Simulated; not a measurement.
A computed series for InAs: alloy series

Base system: InAs in the zinc blende structure (space group F-43m, No. 216).

```yaml
crystal:
  lattice:
    - [0.00000, 3.09316, 3.09316]
    - [3.09316, 0.00000, 3.09316]
    - [3.09316, 3.09316, 0.00000]
  atoms:
    - { symbol: As, position: [0.75000, 0.75000, 0.75000] }
    - { symbol: In, position: [0.00000, 0.00000, 0.00000] }
```

The other end (x = 1) is InSb in the zinc blende structure (space group F-43m, No. 216): 36.52 Å³/atom, gap zero.

Sb replaces a fraction x of As; each row is one arrangement (x, atoms in the cell, starting space group or random), fully relaxed.

Computed with plane-wave PAW DFT at the PBE level (unnamed code 420 eV), scalar-relativistic without spin-orbit coupling.

| Sb fraction x | volume per atom (Å³/atom) |
|---|---|
| 0 | 29.594 |
| 0.25 (Pmm2, 8 atoms) | 31.224 |
| 0.25 (I-42m, 8 atoms) | 31.237 |
| 0.25 (R3m, 8 atoms) | 31.281 |
| 0.333 (Imm2, 6 atoms) | 31.778 |
| 0.333 (P3m1, 6 atoms) | 31.855 |
| 0.5 (P-4m2, 8 atoms) | ? |
| 0.667 (Imm2, 6 atoms) | 34.081 |
| 0.75 (Amm2, 8 atoms) | 34.746 |
| 1 | 36.521 |

### Question
Fit V(x) = (1 − x) V(0) + x V(1) − b x(1 − x) with the ends held (b = 0 is Vegard's rule) to the rows shown and predict the withheld row.

### Answer
Least squares on the printed values gives b = 0.41 Å³/atom, against 33.058 Å³/atom from the straight line alone (largest residual 0.046 Å³/atom); this predicts 32.954 Å³/atom, and the run gives 32.943 Å³/atom, 0.011 lower.

These are small ordered cells, not random alloys; other orderings at the same x differ. With Sb present, leaving out spin-orbit coupling can change the band edges. Stability against distortions was not tested. All final runs are without spin polarisation. Gaps under 0.05 eV, about the width of the smearing, are given as zero. The zero or small gap of In4SbAs3, InAs, InSb and In3SbAs2 can change with the level of theory.
